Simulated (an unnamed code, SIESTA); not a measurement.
Code comparison for TlRh₃ (P6_3/mmc, 8 atoms in the cell)

Self-consistent single point, without magnetic moments.

```xyz
8
Lattice="5.7120 0.0000 0.0000 -2.8560 4.9467 0.0000 0.0000 0.0000 4.5713" Properties=species:S:1:pos:R:3 pbc="T T T"
Tl     2.8560     1.6489     1.1428
Tl     0.0000     3.2978     3.4285
Rh     1.3749     0.7938     3.4285
Rh     1.4811     4.1529     1.1428
Rh     0.0000     1.5876     1.1428
Rh     2.8560     3.3591     3.4285
Rh     4.3371     0.7938     3.4285
Rh    -1.4811     4.1529     1.1428
```

Shared settings, as the unnamed code writes them: kpoints.mp_grid.grid = 5 5 5; magnetization.spin_orbit = true; scf.occupations.method = fermi_dirac; scf.occupations.width = 0.1 eV. Potentials and cutoffs stand in the table.

| code | model | pressure without Pulay correction (GPa) | largest force (eV/Å) | cutoff |
|---|---|---|---|---|
| unnamed code | PBEsol with spin-orbit coupling, PAW files made with PBE | -9.82 | 0.086 | default |
| SIESTA | GGA PBEsol with spin-orbit coupling, numerical atomic orbitals TZP, PseudoDojo PBEsol fully relativistic norm-conserving potentials (rewritten from UPF to PSML) | – | 0.124 | grid 300 Ry |

A dash marks a value that a program does not give, or that is left out as unsure.

The spread over the programs that give each value: largest force within 0.038 eV/Å.

SIESTA uses small atom-centred bases, whose incompleteness enters pressures, forces and empty levels differently from a plane-wave cutoff.

The starting cell comes from a database of computed structures (which also holds hypothetical and non-ambient phases and stackings), without a prior relaxation at this level.

Left out of this page: FLEUR (with a known weakness of the program).

Keys are those of the unnamed code.
